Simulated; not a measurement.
# ZnSiP2, response to strain

The reference is ZnSiP$_{2}$ in the chalcopyrite structure (space group I-42d, No. 122; a = 5.4187 Å, c = 10.5394 Å). Axes: x, y, z lie along a, b, c of the conventional cell.

Strains are applied to the cell and any free atomic positions relax; under biaxial strain the out-of-plane vector relaxes too; under stress the whole cell relaxes.

Levels (PAW): PBE (420 eV, scalar-relativistic without spin-orbit coupling); r2SCAN (500 eV, without spin-orbit coupling).

The base cell above is that of PBE; each level relaxes its own structures.

```tsv
case	shift of the gap caused by the change, PBE	shift of the gap caused by the change, r2SCAN
biaxial strain −3.56 %, plane normal [001], relaxed out of plane	-0.13 eV	-0.14 eV
isotropic strain +3.93 %	+0.14 eV	+0.25 eV
uniaxial strain ε_xx = +5.37 %	-0.05 eV	-0.06 eV
uniaxial strain ε_zz = −2.25 %	-0.21 eV	-0.22 eV
uniaxial strain ε_zz = −0.49 %	-0.04 eV	-0.05 eV
uniaxial stress, 8 GPa compression along z	-1.11 eV	-0.95 eV
tensor shear ε_xy = +1.74 %	-0.10 eV	-0.11 eV
strain tensor (xx, yy, zz, yz, xz, xy) = (−0.18, +1.11, −0.25, +0.55, +0.74, −0.27) %	-0.07 eV	-0.08 eV
```

The two levels differ by at most about 0.15 eV. They put the cases in the same order.

Beyond what the load breaks, stability against distortions was not tested. The zero or small gap of ZnSiP2 under uniaxial stress, 8 GPa compression along z can change with the level of theory.
